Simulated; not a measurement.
The reference is AgCl in the rock salt structure (space group Fm-3m, No. 225; a = 5.4475 Å). Axes: x, y, z lie along the cube axes.

Method: PBEsol/PAW, no spin-orbit coupling.

It is then changed as follows: the cell is stretched by 0.50 % along z with no lateral relaxation, atoms relaxed at fixed cell.

Problem. Predict the stress tensor and what it implies for the stiffness.

Solution. Stress of the strained cell less that of the base (GPa, compression positive):
```
  -0.23    0.00    0.00
   0.00   -0.23    0.00
   0.00    0.00   -0.37
```

Then −Δσ_ii/ε with ε = 0.0050 gives relaxed-ion elastic constants: C33 ≈ 74 GPa.

No phonon test of stability was made.
